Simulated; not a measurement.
```
CELL_PARAMETERS angstrom
      0.00000     2.82949     2.82949
      2.82949     0.00000     2.82949
      2.82949     2.82949     0.00000
ATOMIC_POSITIONS crystal
  As 0.25000 0.25000 0.25000
  Ga 0.00000 0.00000 0.00000
```

Dynamical quadrupoles are not included in the interpolation of the phonons between the solved wave vectors.

By how much do the lattice constants and the volume change from 300 K to 875 K (quasi-harmonic approximation, PBEsol), and how far does the bulk modulus soften?

a by 0.43 %, the volume by 1.30 %; B_T goes from 66.3 to 60.8 GPa. Whether this phase is the stable one at each condition was not tested.

The PAW data sets were generated under PBE and serve the other functionals too.
